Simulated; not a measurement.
Consider CdS in the wurtzite structure (space group P6_3mc, No. 186; a = 4.196 Å, c = 6.830 Å).

It is then changed as follows: hydrostatic tension (pressure −1 GPa).

Levels (PAW): PBE (420 eV, no SOC); r2SCAN (500 eV, without spin-orbit coupling).

The geometry is relaxed with PBE.

PBE lowest conduction level above the VBM at special points: Γ 1.06 eV; A 2.71 eV; L 3.44 eV; M 3.57 eV
PBE pressure: -10.1 kbar
PBE width of the top valence band: 1.50 eV
PBE electron mass: 0.12, 0.12, 0.12 mₑ (at Γ)

Q: Predict the lowest conduction level above the VBM at special points, pressure, width of the top valence band and electron mass from r2SCAN.

A: The lowest conduction level above the VBM at special points changes from Γ 1.06 eV; A 2.71 eV; L 3.44 eV; M 3.57 eV to Γ 1.52 eV; A 3.16 eV; L 3.84 eV; M 4.03 eV; the pressure drops by 14.3 kbar to -24.4 kbar; the width of the top valence band increases by 0.03 eV, from 1.50 eV to 1.53 eV; the electron mass (principal values) becomes 0.14, 0.15, 0.15 mₑ (at Γ) (PBE: 0.12, 0.12, 0.12 mₑ (at Γ)).

Single points use the geometry relaxed with PBE. Their cutoffs differ, which shifts pressures a little. Band values are those at the edges of the band gap. Load acts through the strain it causes; cell and atoms are relaxed under it. Effective masses come from finite differences of ±0.01 Å⁻¹. Relaxations started from symmetric cells, and stability against distortions was not tested.
